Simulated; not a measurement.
## A computed series for LiF: response to strain

Base system: LiF in the rock salt structure (space group Fm-3m, No. 225; a = 4.0680 Å). Axes: x, y, z lie along the cube axes.

Strains are applied to the cell and any free atomic positions relax.

Computed with PBE (PAW; 420 eV plane waves; no spin-orbit coupling).

Candidates:
(a) tensor shear ε_xy = +0.29 %
(b) tensor shear ε_xy = +0.86 %
(c) tensor shear ε_xy = +1.71 %

Before the change:

The band gap comes out as 8.83 eV.

Question: Order them by band gap, lowest first.

Answer: (c) tensor shear ε_xy = +1.71 % (8.74 eV), (b) tensor shear ε_xy = +0.86 % (8.78 eV), (a) tensor shear ε_xy = +0.29 % (8.81 eV)

No phonon test of stability was made.
